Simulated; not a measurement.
Starting structure for a constructed model of the (111) surface of fcc Ni, ferromagnetic, (√3x√3)R30° layer of I, one a cell, on the site that continues the host's stacking (bottom of the slab: a bare face, its two planes held).

```yaml
crystal:
  lattice:
    - [3.73286, 2.15517, 0.00000]
    - [-3.73286, 2.15517, 0.00000]
    - [0.00000, 0.00000, 29.00000]
  atoms:
    - { symbol: Ni, position: [0.00000, 0.66667, 0.28441] }
    - { symbol: Ni, position: [0.33333, 0.33333, 0.28441] }
    - { symbol: Ni, position: [0.66667, 0.00000, 0.28441] }
    - { symbol: Ni, position: [0.00000, 0.33333, 0.35447] }
    - { symbol: Ni, position: [0.33333, 0.00000, 0.35447] }
    - { symbol: Ni, position: [0.66667, 0.66667, 0.35447] }
    - { symbol: Ni, position: [0.00000, 0.00000, 0.42454] }
    - { symbol: Ni, position: [0.33333, 0.66667, 0.42454] }
    - { symbol: Ni, position: [0.66667, 0.33333, 0.42454] }
    - { symbol: Ni, position: [0.00000, 0.66667, 0.49461] }
    - { symbol: Ni, position: [0.33333, 0.33333, 0.49461] }
    - { symbol: Ni, position: [0.66667, 0.00000, 0.49461] }
    - { symbol: Ni, position: [0.00000, 0.33333, 0.56467] }
    - { symbol: Ni, position: [0.33333, 0.00000, 0.56467] }
    - { symbol: Ni, position: [0.66667, 0.66667, 0.56467] }
    - { symbol: Ni, position: [0.00000, 0.00000, 0.63474] }
    - { symbol: Ni, position: [0.33333, 0.66667, 0.63474] }
    - { symbol: Ni, position: [0.66667, 0.33333, 0.63474] }
    - { symbol: I, position: [0.00000, 0.66667, 0.71559] }
```

These are PBE (plane waves to 420 eV, PAW) values and carry that method's errors.

Model: 19-atom slab, 12.5 Å thick at the start, 10x10x1 mesh, Fermi-Dirac 0.1 eV, dipole correction, 6 atoms held, the rest relaxed; symmetry of the start imposed; spin-polarised, no spin-orbit, no U. Held atoms (counted from 1): 1, 2, 3, 4, 5, 6.

Q: Which atoms move most when this structure relaxes, how far, and what energy is gained?

A: the energy falls by 0.12 eV. The run ends with a moment of 11.7 μB a cell. It is one candidate, not shown to be the stable structure of the face. Moves over a fifth of the largest (Å, atoms counted from 1):

```
atom    Δx    Δy     Δz
----  ----  ----  -----
I19   0.00  0.00  -0.22
```

Path of the relaxation:

```json
[
 {"step": "1", "E − E_final (eV)": "0.116", "largest force component (eV/Å)": "1.019"},
 {"step": "2", "E − E_final (eV)": "0.004", "largest force component (eV/Å)": "0.130"},
 {"step": "3", "E − E_final (eV)": "0.001", "largest force component (eV/Å)": "0.084"},
 {"step": "4", "E − E_final (eV)": "0.000", "largest force component (eV/Å)": "0.003"},
 {"step": "5", "E − E_final (eV)": "0.000", "largest force component (eV/Å)": "0.003"}
]
```
